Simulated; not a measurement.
**Pressure series in ZrSiO4**

Consider ZrSiO4 (space group I4_1/amd, No. 141; a = 6.624 Å, c = 5.989 Å).

Cell and atoms are relaxed at each pressure.

Computed with r2SCAN (plane waves to 500 eV, PAW, no spin-orbit coupling).

```tsv
pressure (GPa)	volume per atom (Å³/atom)
-1	10.997
0	10.948
3	?
7	10.633
15	10.327
50	9.368
100	8.499
```

Problem. Fit the third-order Birch–Murnaghan form P(V) = (3B₀/2)[(V₀/V)^(7/3) − (V₀/V)^(5/3)]·[1 + (3/4)(B₀′ − 4)((V₀/V)^(2/3) − 1)] (squares taken in P) to the rows shown and predict the withheld row.

Solution. Least squares on the printed values gives V₀ = 10.945 Å³/atom, B₀ = 230 GPa, B₀′ = 4.3; this predicts 10.807 Å³/atom, and the run gives 10.806 Å³/atom, in agreement.

Load acts through the strain it causes; cell and atoms are relaxed under it. Stability against distortions was not tested. Competing high-pressure phases were not computed.

The program is a code for electronic structure.
